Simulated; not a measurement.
## Pressure series in GaN

Consider GaN in the zinc blende structure (space group F-43m, No. 216).

GaN is modelled in the cubic space group F-43m (No. 216), the zinc blende structure, Pearson symbol cF8. Conventional cell: a = b = c = 4.498 Å, α = β = γ = 90.00°. N on 4d has 4 Ga at 1.948 Å (tetrahedral). Ga on 4a is surrounded by 4 N at 1.948 Å (tetrahedral). (Neighbours: up to the widest gap in distance over summed covalent radii, below 1.35, at either atom; cation-cation and far metal-metal contacts left out.)
(The calculation used a cell of 2 atoms; values per cell refer to that cell.)

Cell and atoms are relaxed at each pressure.

All numbers come from Kohn–Sham DFT with the PBEsol functional, run with PAW and 420 eV plane waves, without spin-orbit coupling.

Notes on the quantities. hole mass: degenerate bands, along [100].

| change | band gap | volume per atom | hole mass |
|---|---|---|---|
| base | 1.70 eV | 11.38 Å³ | 0.16, 0.86, 0.86 mₑ (at Γ) |
| pressure −2 GPa | 1.63 eV | 11.50 Å³ | 0.15, 0.87, 0.87 mₑ (at Γ) |
| pressure −1 GPa | 1.67 eV | 11.44 Å³ | 0.16, 0.87, 0.87 mₑ (at Γ) |
| pressure 1.8 GPa | 1.76 eV | 11.27 Å³ | 0.16, 0.86, 0.86 mₑ (at Γ) |
| pressure 4.2 GPa | 1.84 eV | 11.14 Å³ | 0.17, 0.85, 0.85 mₑ (at Γ) |
| pressure 9 GPa | 1.98 eV | 10.89 Å³ | 0.18, 0.84, 0.84 mₑ (at Γ) |
| pressure 18 GPa | 2.21 eV | 10.50 Å³ | 0.20, 0.82, 0.82 mₑ (at Γ) |
| pressure 30 GPa | 2.47 eV | 10.07 Å³ | – |
| pressure 45 GPa | 2.75 eV | 9.63 Å³ | 0.24, 0.78, 0.78 mₑ (at Γ) |
| pressure 60 GPa | 2.99 eV | 9.27 Å³ | 0.26, 0.76, 0.76 mₑ (at Γ) |

Load acts through the strain it causes; cell and atoms are relaxed under it. Masses are band curvatures over ±0.01 Å⁻¹ around the edge. Whether these cells are dynamically stable was not tested. Tetrahedral semiconductors of this kind turn to denser phases somewhere between about 1 and 50 GPa; those were not computed, so compressed cells here can lie past the real transition. This is not the structure that GaN has at room temperature and ambient pressure.
